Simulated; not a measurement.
Take Ni2Ge (space group P6_3/mmc, No. 194; non-magnetic; a cell from a computed database, its experimental status unchecked) as the base.

```xyz
6
Lattice="3.9801 0.0000 0.0000 -1.9901 3.4469 0.0000 0.0000 0.0000 5.0382" Properties=species:S:1:pos:R:3 pbc="T T T"
Ni     1.9901     1.1490     1.2595
Ni     0.0000     2.2979     3.7786
Ni     0.0000     0.0000     0.0000
Ni     0.0000     0.0000     2.5191
Ge     1.9901     1.1490     3.7786
Ge     0.0000     2.2979     1.2595
```

Cartesian axes are those of the cell as printed.

The values are results of r2SCAN (plane waves to 500 eV, PAW, without spin-orbit coupling), earlier PAW set, not measurements.

Base values:

| Quantity | Value |
|---|---|
| Pressure | 0.0 GPa |

Now apply this change: uniaxial strain ε_zz = −2.73 %, all other strain components held at zero; the atoms relax in the strained cell.

Q: How does this affect the energy relative to the base and pressure?

A: The energy rises by 9.1 meV/atom; the pressure (mean of the normal stresses, compression positive) goes from zero to 5.4 GPa.

Without a gap, meshes like the base's 14×14×9 leave anisotropic stresses uncertain by several tenths of a GPa, and small strain energies with them. Stability against distortions was not tested. Seeded moments were not kept for the base. The final runs are not spin-polarised.

The program is a code for electronic structure.
